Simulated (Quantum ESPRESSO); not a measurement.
What a tighter setting buys: K_POINTS, TiC (P1, 2 atoms in the cell)

```
CELL_PARAMETERS angstrom
      0.00000     2.16572     2.16572
      2.16572     0.00000     2.16572
      2.16572     2.16572     0.00000
ATOMIC_POSITIONS crystal
  Ti 0.99719 0.98031 0.00445
  C  0.50281 0.51969 0.49555
```

Method: PBEsol, GBRV 1.5 ultrasoft (PBESOL) pseudopotentials (plane waves; Quantum ESPRESSO).

Base settings: ecutwfc = 50 Ry; ecutrho = 400 Ry; occupations = smearing; smearing = gauss; degauss = 0.0036749 Ry; potentials = {Ti: ti_pbesol_v1.4.uspp.F.UPF, C: c_pbesol_v1.2.uspp.F.UPF}; K_POINTS = automatic 11 11 11 0 0 0; conv_thr = 1e-10 Ry.

Misses are taken against the tightest run, automatic 14 14 14 0 0 0, which need not be fully converged itself. The energy is the free energy per atom.

The count of work is k-points × plane waves × bands × iterations; it is no time, and leaves out set-up, grids and terms that scale otherwise. Core times come from one kind of shared machine and are given to one figure; runs under 30 s give none.

The starting cell comes from a database of computed structures (which also holds hypothetical and non-ambient phases and stackings), without a prior relaxation at this level. Its atoms were displaced at random from the sites of space group no. 225. Spin polarisation is off. In the base run, with a pressure of about -5 GPa the cell is away from its equilibrium volume at this level. In the base run, forces exceed 1 eV/Å.

The runs (K_POINTS): automatic 2 2 2 0 0 0 | automatic 3 3 3 0 0 0 | automatic 4 4 4 0 0 0 | automatic 5 5 5 0 0 0 | automatic 6 6 6 0 0 0 | automatic 7 7 7 0 0 0 | automatic 9 9 9 0 0 0 | automatic 11 11 11 0 0 0 | automatic 12 12 12 0 0 0 | automatic 14 14 14 0 0 0.

### Question
Which is the coarsest setting among those run that, with all tighter ones, holds the energy within 5 meV/atom of the reference, and what does it save?

### Answer
automatic 6 6 6 0 0 0, off by 2.1 meV/atom; it needs 0.053 of the reference's count of work.

### Question
Which is the coarsest setting among those run that, with all tighter ones, holds the energy within 1 meV/atom of the reference, and what does it save?

### Answer
automatic 9 9 9 0 0 0, off by 0.42 meV/atom; it needs 0.19 of the reference's count of work and about 0.2 of the reference's time.

### Question
What does the step from automatic 2 2 2 0 0 0 to automatic 4 4 4 0 0 0 buy?

### Answer
It takes the miss in the energy from 700 to 23 meV/atom, for 3.3 times the count of work.

```tsv
K_POINTS	energy less reference (meV/atom)	pressure less reference (GPa)	largest difference in the force on any atom (eV/Å)	count of work / reference	core time / reference (rough)
automatic 2 2 2 0 0 0	699.00	10.97	1.862	0.0055	–
automatic 3 3 3 0 0 0	94.37	1.53	0.343	0.0071	–
automatic 4 4 4 0 0 0	23.23	0.06	0.197	0.018	–
automatic 5 5 5 0 0 0	9.72	0.20	0.192	0.032	–
automatic 6 6 6 0 0 0	2.08	0.03	0.066	0.053	–
automatic 7 7 7 0 0 0	1.13	-0.03	0.061	0.094	–
automatic 9 9 9 0 0 0	0.42	0.00	0.031	0.19	0.2
automatic 11 11 11 0 0 0	0.16	0.00	0.024	0.39	0.5
automatic 12 12 12 0 0 0	0.13	0.00	0.014	0.47	0.5
automatic 14 14 14 0 0 0	0.00	0.00	0.000	1.0	1
```

Left out of this page: 1 run of the series unsound by tests on forces, stress, charge or solver warnings.
